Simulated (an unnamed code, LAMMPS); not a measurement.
**Liquid Al, 864 atoms, one frame of classical dynamics at 1000 K, cell scaled from the potential's lattice parameter to the PBE one and held**

Cell 25.21 × 25.21 × 25.21 Å, Al864, 864 atoms. Prepared with Mendelev's EAM (Al_mm.eam.fs) in LAMMPS: 30 ps at 1000 K at fixed volume, last frame. 

The numbers are results of PBE, support functions at accuracy medium on the grid of 420 eV (PAW; the unnamed code), not measurements.

Basis: localised support functions (accuracy medium) on a full density matrix. k-points: zone centre alone; occupations: Fermi-Dirac, 0.10 eV; spin polarisation not allowed. Spin-orbit coupling is left out.

```yaml
energy of this one frame (with the electrons' smearing term) over the static perfect crystal, per atom: 0.295 eV/atom
coordination (neighbours within 3.026 Å): 0.1 % 2-fold, 0.8 % 3-fold, 5.0 % 4-fold, 12.3 % 5-fold, 24.7 % 6-fold, 24.7 % 7-fold, 21.2 % 8-fold, 9.4 % 9-fold, 1.6 % 10-fold, 0.3 % 11-fold
Al-Al bonds, mean ± spread: 2.763 ± 0.167 Å
bond angles, mean ± spread: 99.2° ± 32.2°
pressure (static part): 2.18 GPa
cost_of_the_final_run: about 100 core-minutes (a rough figure), 14 SCF iterations, 18 GiB
```
